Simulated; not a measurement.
```
CELL_PARAMETERS angstrom
     -0.03475     5.38048     5.41520
      5.38042     0.00000     5.38046
      5.41449     5.37982    -0.03406
ATOMIC_POSITIONS crystal
  Zr 0.00659 0.99265 0.00651
  Ce 0.00064 0.99932 0.49908
  Ce 0.00131 0.49781 0.00148
  Ce 0.00064 0.49937 0.49908
  Ce 0.49897 0.99933 0.00081
  Zr 0.49301 0.00601 0.49337
  Ce 0.49898 0.49928 0.00081
  Ce 0.49830 0.50084 0.49842
  O  0.12451 0.13804 0.12453
  O  0.16014 0.11946 0.59937
  O  0.12450 0.61132 0.12453
  O  0.10721 0.62593 0.63933
  O  0.59903 0.11947 0.16042
  O  0.62088 0.09544 0.62096
  O  0.63914 0.62594 0.10740
  O  0.62089 0.66112 0.62096
  O  0.37512 0.38730 0.37536
  O  0.39243 0.37270 0.86057
  O  0.37511 0.86062 0.37538
  O  0.33946 0.87919 0.90055
  O  0.86047 0.37271 0.39250
  O  0.87873 0.33754 0.87894
  O  0.90061 0.87916 0.33946
  O  0.87874 0.90321 0.87892
```

Level of theory: PBE (plane waves to 420 eV, PAW). Spin–orbit coupling is left out; the runs are not spin-polarised; PBE gaps are too small against experiment; cerium has no Hubbard term. Its k-point mesh 4×4×4, Fermi–Dirac width 0.01 eV.

Q: Give the composition and order of this alloy cell, and its volume, bond lengths and gap.

A: A 24-atom cell of (Ce,Zr)O2 started in the fluorite structure, site fractions Ce 0.750, Zr 0.250, short-range order -0.11 among the nearest mixed sites of the first mixed sublattice (0 is random, a negative value favours unlike neighbours), space group Imma at the end, an ordered arrangement, reached by relaxing from a start without symmetry (P1).
| Property | Value |
|---|---|
| volume per atom | 13.15 Å³ |
| Ce–O bonds (within 1.22 times the sum of covalent radii) | 2.363 Å on average, from 2.235 to 2.524 (48) |
| O–Zr bonds (within 1.22 times the sum of covalent radii) | 2.291 Å on average, from 2.086 to 2.558 (16) |
| check of the structure type | not passed: over a tenth of the atoms count other neighbours than the ideal type within 1.2 times their shortest bond (scaled by covalent radii), so no mixing enthalpy is given |
| PBE gap over the mesh and listed points off it | 1.78 eV |
